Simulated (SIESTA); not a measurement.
## Several settings converged on CoF₂ (Cmm2, 6 atoms in the cell)

```
CoF2
1.0
    4.62030     0.00000     0.00000
    0.00000     4.62030     0.00000
    0.00000     0.00000     3.18316
Co F
2 4
Direct
  0.00000   0.00000   0.01571
  0.50000   0.50000   0.50000
  0.30434   0.30434   0.00000
  0.69566   0.69566   0.00000
  0.19566   0.80434   0.50000
  0.80434   0.19566   0.50000
```
Moments meant for the start (each program seeds them in its own way; μB, in the order of the atoms Co Co F F F F): 3.0 3.0 0.0 0.0 0.0 0.0.

Base method: SIESTA with LDA PW92, numerical atomic orbitals DZP, PseudoDojo LDA standard norm-conserving potentials (rewritten from UPF to PSML).

Base settings: XC.functional = LDA; XC.authors = PW92; potentials = PseudoDojo LDA standard; PAO.BasisSize = DZP; PAO.EnergyShift = 0.01 Ry; MeshCutoff = 400 Ry; kgrid.MonkhorstPack = 3 3 4; OccupationFunction = FD; ElectronicTemperature = 0.01 eV; Spin = polarized.

Core times come from one kind of shared machine, to one figure; runs under 30 s give none.

**The k-point mesh**

Only quantities that move along the ladder and can be compared are tabulated.

| kgrid.MonkhorstPack | free energy less the last step's (meV/atom) | pressure (GPa) | largest difference of a force vector from the last step's (eV/Å) |
|---|---|---|---|
| 1 1 2 | 106.62 | -15.09 | 0.207 |
| 2 2 3 | 4.40 | -12.87 | 0.032 |
| 3 3 4 | 0.75 | -12.93 | 0.011 |
| 3 3 5 | 0.48 | -12.97 | 0.005 |
| 4 4 6 | 0.28 | -12.94 | 0.013 |
| 6 6 8 | 0.12 | -12.96 | 0.001 |
| 7 7 10 | -0.02 | -12.96 | 0.000 |
| 8 8 11 | 0.00 | -12.96 | 0.000 |

Coarsest kgrid.MonkhorstPack that holds the free energy within 1 meV/atom of the last step, with all finer ones: 3 3 4; the step before is off by 4.4 meV/atom.

Coarsest kgrid.MonkhorstPack that holds the pressure within 0.1 GPa of the last step, with all finer ones: 2 2 3; the step before is off by 2.1 GPa.

Coarsest kgrid.MonkhorstPack that holds the forces within 0.02 eV/Å of the last step, with all finer ones: 3 3 4; the step before is off by 0.032 eV/Å.

**The width of Fermi-Dirac smearing**

In this ladder: kgrid.MonkhorstPack = 5 5 7.

Narrow widths need finer meshes than wide ones, so the last steps can hold mesh noise.

Only quantities that move along the ladder and can be compared are tabulated; pressure and forces are left out, as mesh noise rules them at narrow widths.

The magnetic state is not the same in all runs (site moments differ, or a search went on to a lower state), so steps between rows are not convergence errors alone.

| ElectronicTemperature | free energy less the last step's (meV/atom) | net moment (μB/atom) |
|---|---|---|
| 1 eV | -1175.34 | 0.000 |
| 0.5 eV | -314.93 | 0.840 |
| 0.3 eV | -120.99 | 0.974 |
| 0.1 eV | 0.00 | 1.000 |

Widest ElectronicTemperature that holds the free energy within 5 meV/atom: not settled: the last two steps still differ by 120 meV/atom, over half the tolerance, so the ladder does not show it.

Widest ElectronicTemperature that holds the net moment within 0.05 μB/atom: not settled: the last two steps still differ by 0.026 μB/atom, over half the tolerance, so the ladder does not show it.

**The width of Methfessel-Paxton smearing**

In this ladder: kgrid.MonkhorstPack = 5 5 7; OccupationFunction = MP; OccupationMPOrder = 1.

Narrow widths need finer meshes than wide ones, so the last steps can hold mesh noise.

Only quantities that move along the ladder and can be compared are tabulated; pressure and forces are left out, as mesh noise rules them at narrow widths.

```tsv
ElectronicTemperature	free energy less the last step's (meV/atom)	net moment (μB/atom)	core time / last (rough)
1 eV	-45.61	1.030	0.5
0.5 eV	-14.89	1.006	0.5
0.3 eV	-3.47	1.000	0.5
0.1 eV	0.00	1.000	1
```

Widest ElectronicTemperature that holds the net moment within 0.01 μB/atom of the last step, with all finer ones: 0.5 eV; the step before is off by 0.030 μB/atom.

Widest ElectronicTemperature that holds the free energy within 5 meV/atom: not settled: the last two steps still differ by 3.5 meV/atom, over half the tolerance, so the ladder does not show it.

On the base run: the starting cell comes from a database of computed structures (which also holds hypothetical and non-ambient phases and stackings), without a prior relaxation at this level. Its lattice was rescaled by up to half a per cent. One atom was moved a little off its site on purpose. The magnetic order is ferromagnetic, as reached from the typed start; others were not searched systematically. Real CoF₂ is an antiferromagnetic insulator at low temperature, so the gapless ferromagnet here is not its ground state. Values carry the incompleteness of an atom-centred basis. In the base run, with a pressure of about -13 GPa the cell is away from its equilibrium volume at this level. Without a gap this mesh is coarse (it stands for a supercell whose shortest vector is 13 Å).

Left out of this page: 4 runs of the series outside the window shown, repeating another row's setting, or not comparable.
